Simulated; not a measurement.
Antifluorite Rb2S, treated with dielectric-dependent PBE hybrid (PAW).

Numerical settings: plane-wave cutoff 460 eV, 6×6×6 k mesh, Fermi–Dirac smearing 0.01 eV, scalar-relativistic PAW data made under PBE.

Cell (measured lattice):

```cif
data_Rb2S
_chemical_formula_sum 'Rb2 S1'
_space_group_name_H-M_alt 'P 1'
_space_group_IT_number 1
_cell_length_a 5.40923
_cell_length_b 5.40923
_cell_length_c 5.40923
_cell_angle_alpha 60.000
_cell_angle_beta 60.000
_cell_angle_gamma 60.000
loop_
_space_group_symop_operation_xyz
  'x, y, z'
loop_
_atom_site_label
_atom_site_type_symbol
_atom_site_fract_x
_atom_site_fract_y
_atom_site_fract_z
_atom_site_occupancy
Rb1 Rb 0.25000 0.25000 0.25000 1
Rb2 Rb 0.75000 0.75000 0.75000 1
S1 S 0.00000 0.00000 0.00000 1
```

**Question.** Give the computed band gap and smallest direct gap on the k points sampled.

**Answer.** 
- band gap = 4.14 eV (on the SCF k mesh)
- smallest direct gap on the k points sampled = 4.59 eV

Note: cell and atoms aren't relaxed at this level (pressure 0.9 GPa).

Spin–orbit coupling is not included.

The computed numbers hold no vibrational or temperature effects.

It cost roughly 120 core-seconds of CPU time.
